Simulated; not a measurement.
A computed series for AlAs: alloy series

Base system: AlAs in the zinc blende structure (space group F-43m, No. 216; a = 5.678 Å).

The other end (x = 1) is InAs in the zinc blende structure (space group F-43m, No. 216): 28.50 Å³/atom, gap 0.08 eV with r2SCAN.

In replaces a fraction x of Al; each row is one arrangement (x, atoms in the cell, starting space group or random), fully relaxed.

Levels (PAW): r2SCAN (500 eV, no spin-orbit coupling); HSE06 (420 eV, without spin-orbit coupling).

Band gaps by level, all at the geometries relaxed with r2SCAN:

| case | r2SCAN | HSE06 |
|---|---|---|
| base | 1.82 eV | 2.09 eV |
| x(In) = 0.333, 6 atoms, Imm2 | 1.62 eV | 1.89 eV |
| x(In) = 0.5, 8 atoms, Cm | 1.19 eV | 1.45 eV |
| x(In) = 0.75, 8 atoms, Pmm2 | 0.60 eV | 0.87 eV |
| x(In) = 0.75, 8 atoms, I-42m | 0.67 eV | 0.94 eV |

Single points use the geometry relaxed with r2SCAN. HSE06 gaps are upper bounds (no full band path). Each cell is one ordered arrangement of few atoms, which overstates ordering effects compared with a random alloy. Stability against distortions was not tested. The zero or small gap of InAs can change with the level of theory.
